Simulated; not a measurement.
Terminations of the (111) surface of silicon (Si plane on top), measured from the surface 'F on every top atom'. Atoms come from or go to: As: rhombohedral As, B: alpha boron, Bi: rhombohedral Bi, F: ½ F2(g), I: ½ I2(g), Pb: fcc Pb, Si: silicon. ΔE is the energy of forming the row's surface from that one (negative: more stable at these reservoirs); the vacuum level's shift is aligned on the shared bottom. No zero-point or thermal terms. These are constructed structures in small cells; real faces may alloy, dewet or reconstruct in larger ones, and not all known structures of the face are among them. Slabs of about 13 Å with all that they carry, Fermi-Dirac smearing of 0.025 eV. Bottom of the slabs: F caps. Relaxed from the named starts with such symmetry as they have, on meshes of like density; energies extrapolated to zero smearing; no spin-orbit coupling, no U. Spin-polarised runs, if any, are marked in brackets, and their order is one that fits the cell; the others ran without spin. Where a second, spin-polarised start was run, the lower counts. A dash marks a value that is undefined for that row (no clear gap, or no work function of a gapped slab) or was not read reliably on its mesh.

Calculation: PBE (plane waves to 420 eV, PAW).

```csv
surface,atoms added per 1x1,ΔE per 1x1 (eV),shift of the vacuum level (eV),work function (eV)
(√3x√3)R30° B adatom at T4 (3 B–Si bonds formed),"+0.333 B, -1 F",4.76,-1.72,–
full As adlayer on top sites,"+1 As, -1 F",4.63,-1.40,5.13
"2x1 π-bonded chains, buckling started one way",-1 F,4.53,-1.79,–
2x2 Si adatom at H3,"-1 F, +0.25 Si",4.60,-1.71,4.81
(√3x√3)R30° Bi adatom at H3,"+0.333 Bi, -1 F",?,-2.52,–
"2x1 π-bonded chains, buckling started the other way",-1 F,4.53,-1.79,–
I on every top atom,"-1 F, +1 I",?,-1.66,–
"(√3x√3)R30° Pb adatom at T4 [spin start, no net moment]","-1 F, +0.333 Pb",?,-2.54,3.87
```

Task: Some entries are withheld; supply them.

Result: 
- (√3x√3)R30° Bi adatom at H3, ΔE per 1x1 (eV): 4.31
- I on every top atom, ΔE per 1x1 (eV): 3.12
- (√3x√3)R30° Pb adatom at T4 [spin start, no net moment], ΔE per 1x1 (eV): 4.26
